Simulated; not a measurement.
We consider cubic perovskite CsCdF₃, described by r²SCAN (PAW).

Run with plane-wave cutoff 560 eV, 8×8×8 k mesh, Fermi–Dirac smearing 0.01 eV, scalar-relativistic PAW data made under PBE.

The volume scan:

```tsv
V (Å³/atom)	E − E_lowest (meV/atom)	P (GPa)
16.863	14.82	4.69
17.222	6.31	2.94
17.581	1.51	1.38
17.940	0.00	0.00
18.299	1.40	-1.23
18.657	5.42	-2.32
19.016	11.72	-3.29
```

Estimate the bulk modulus from the pressures at 17.581 and 18.299 Å³/atom, and compare it with a fit to all energies.

B = −V dP/dV. Between V = 17.581 and 18.299 Å³/atom, dP/dV = (-1.23 − (1.38))/(18.299 − 17.581) = -3.64 GPa per Å³/atom; at the midpoint 17.940 Å³/atom this gives B ≈ 65.2 GPa. The third-order Birch–Murnaghan fit gives V0 = 17.939 Å³/atom, B0 = 65.2 GPa, B′ = 4.9, which lies within 1 % of that estimate.

Note: the relaxation could not lower the start's symmetry, so the cell can be a saddle point above a distorted one.

Spin–orbit coupling is not included.

The computed numbers hold no vibrational or temperature effects.

The program is a quantum-chemistry and plane-wave code.
